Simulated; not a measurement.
## Point defect S_O in metastable polar orthorhombic ZrO2

Method: PBE, PAW (plane waves to 420 eV). The supercell holds 96 host sites (2×2×2 repeats of a cell of 12 atoms), with a 2×2×2 shifted k-point sampling for the final energies. Site at the start: the O(1) site. Energies of charged states are corrected for periodic images (point charge plus alignment at distant sites). Dielectric constants: PBE linear response of the host. Finite-size and sampling errors can reach tenths of an eV here.  Spin–orbit coupling is left out. Each state is the lowest found from its start.

Formation energies E_f are given with the Fermi level at the valence-band maximum. Chemical conditions: Zr-rich (Δμ(O) = -5.09 eV, Δμ(S) = -2.36 eV, bounded by ZrS2 (P-3m1); only phases computed here count, gases as isolated molecules at 0 K). Reference phases: O: O2 molecule in a box, S: S8 molecule in a box.

Charges with a result: +1, 0, −1. Others weren't obtained, and one of them could lie lower, also by skipping a charge.

```tsv
charge	moment (μB)	point group	largest move off a lattice site (Å)	image correction with alignment (eV)	E_f, Zr-rich (eV)
+1	1.0	C1	0.44	0.16	1.27
0	not spin-polarised	C1	0.44	0.00	1.94
−1*	1.0	C1	0.40	–	–
```

* At this level the carrier isn't localised at the defect: at charge −1 electrons occupy the conduction band. Such a state is shallow or no state of the defect, and this cell gives it no level.

Point groups are those of the whole cell at tolerances of 0.03 and 0.1 Å ("near" where only the looser one holds); none is given for unsettled states.

Transition levels above the valence-band maximum: ε(+1/0) = 0.66 eV. On the lower envelope of the bound states, inside the gap: (+1/0) at 0.66 eV.

Flagged in the runs: a doubtful potential alignment, a host whose relaxation on this sampling wasn't shown to rest.

All states together cost around 4 core-hours (rough).
